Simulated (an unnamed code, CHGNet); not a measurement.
**Enthalpy of formation of SiS2 (I-42d, No. 122, 6 atoms in the cell; start mp-7583; a measured phase of this formula has another space group) at several levels of theory**

No measured value is used here.

| level (code) | value (eV/atom) |
|---|---|
| CHGNet-r²SCAN | -0.742 |
| LDA (unnamed code) | -0.667 |
| PBE (unnamed code) | [?] |
| PBEsol (unnamed code) | [?] |
| PBE-D3(BJ) (unnamed code) | -0.666 |
| PBE-D4 (unnamed code) | -0.670 |
| r²SCAN (unnamed code) | -0.739 |
| r²SCAN-D4 (unnamed code) | -0.748 |
| r²SCAN+rVV10 (unnamed code) | -0.746 |

Task: What belongs in the gaps?

Result: 
- PBE (unnamed code), value (eV/atom): -0.631
- PBEsol (unnamed code), value (eV/atom): -0.655

CHGNet-r²SCAN, LDA, PBE, PBEsol, PBE-D3(BJ), PBE-D4, r²SCAN, r²SCAN-D4, r²SCAN+rVV10: the relaxation could not lower the start's symmetry, so the cell can be a saddle point above a distorted one. Each level is taken at its own relaxed cell. The unnamed code's density-functional and Hartree–Fock values are scalar-relativistic unless marked +SOC, with PAW data made under PBE.

Machine-learned potentials (CHGNet-r²SCAN) are trained on DFT data: a solid inside that data is no test of them.

A start named mp-… is a Materials Project structure, which need not be a measured phase.
